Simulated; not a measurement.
**Migration barriers: N vacancy in MoN (P-6m2), neutral cell**

Defect migration in MoN (P-6m2): N vacancy, neutral cell. Calculation: PBE, PAW (plane waves to 420 eV).

Cell of 54 host sites held at the relaxed PBE lattice; a 2×2×2 k-point mesh shifted by half a step along c; Fermi-Dirac width 0.10 eV, spin-restricted; finite-size errors left in. Energies are static. The host's phase is taken as given; its stability against other phases was not computed. Forms of the defect that were not tried may lie lower.

Barriers: single points on a 4×4×4 k-point mesh shifted by half a step along c at the bands' geometries.

```json
[
 {"Route": "a nearby N atom hops onto the vacant site", "Start site over the lowest site run (eV)": "0.00", "Hop (Å)": "2.72", "Forward barrier (eV)": "2.11", "Backward barrier (eV)": "2.11", "Neighbours at the start": "3 Mo at 2.15, 3 Mo at 2.22 Å", "Neighbours at the saddle": "3 Mo at 1.87 Å", "Saddle order": "not checked, on a symmetry element", "Forward, on the band's own sampling (eV)": "2.11"}
]
```

Paths come from nudged elastic bands with a climbing image.  A band can be held on a symmetry element, so unchecked saddle points there may be too high. A further band (a nearby N atom hops onto the vacant site, 2.82 Å) gave 1.59 eV forward on its own sampling, 1.59 eV above the lowest site run, but a shoulder points to a second hump between its images, so it is not taken as a result.
